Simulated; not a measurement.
Defect: Se vacancy in Li2Se (Fm-3m), charge state +2. Method: PBE, PAW (plane waves to 420 eV).

Settings: 96 host sites, the relaxed PBE lattice, the Γ point alone, smearing 0.01 eV, spin-restricted, no image-charge correction. Energies are static. The charge state is imposed; whether it is stable for some Fermi level was not computed. Forms of the defect that were not tried may lie lower.

Barriers: single points on a 2×2×2 k-point mesh shifted by half a step at the bands' geometries.

The step: a nearby Se atom hops onto the vacant site. Atoms about the jump, Cartesian Å from the middle of the jump, before and after:

```tsv
atom	x0	y0	z0	x1	y1	z1
Se1	0.00	1.49	-1.49	0.00	-1.49	1.49
Li2	-1.76	0.26	-0.26	-1.77	-0.26	0.26
Li3	1.77	0.26	-0.26	1.76	-0.26	0.26
Li4	1.76	-3.27	-0.26	1.50	-3.05	-0.01
Li5	-1.50	-0.01	-3.05	-1.77	-0.26	-3.27
Li6	-1.77	-3.27	-0.27	-1.50	-3.06	-0.01
Li7	1.50	-0.01	-3.05	1.77	-0.27	-3.27
```

Predict the transition state.


| atom | x | y | z |
|---|---|---|---|
| Se1 | -0.01 | -0.45 | -0.45 |
| Li2 | -2.20 | -0.02 | 0.02 |
| Li3 | 2.18 | 0.02 | -0.01 |
| Li4 | 1.47 | -2.78 | -0.24 |
| Li5 | -1.49 | -0.25 | -2.78 |
| Li6 | -1.51 | -2.81 | -0.24 |
| Li7 | 1.49 | -0.24 | -2.81 |
It lies 1.85 eV above the start and 1.85 eV above the end. The saddle point's order was not checked, and it lies on a symmetry element of the cell, where a band can be held. Symmetry-equivalent saddle points exist between the same ends.
